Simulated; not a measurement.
Data:

```yaml
crystal:
  lattice:
    - [0.00000, 2.30612, 2.30612]
    - [2.30612, 0.00000, 2.30612]
    - [2.30612, 2.30612, 0.00000]
  atoms:
    - { symbol: Ga, position: [0.00000, 0.00000, 0.00000] }
    - { symbol: N, position: [0.25000, 0.25000, 0.25000] }
```

The numbers are results of r2SCAN with spin-orbit coupling, rigid bands (plane waves, PAW), not measurements. Condition of this run: hydrostatic pressure of -12 GPa (compression positive) (the target of the relaxation). How the cell was made: cell and atoms relaxed with PBEsol, then loaded as said.

Question: What conductivity effective mass do dilute electrons have at 300 K?

Answer: 0.149 mₑ.

Question: Predict the hole conductivity mass (n e² τ/σ) at 300 K, by direction if it differs.

Answer: 1.00 mₑ.

Question: And the band gap?

Answer: 1.66 eV at this level; semilocal functionals usually fall short of the measured gap.

Rigid bands, one relaxation time for all states, no polarons. Geometry: cell and atoms relaxed with PBEsol.

GaN under load (space group F-43m) is not the form stable at room temperature and pressure; it is a metastable, high-pressure, high- or low-temperature or hypothetical form.
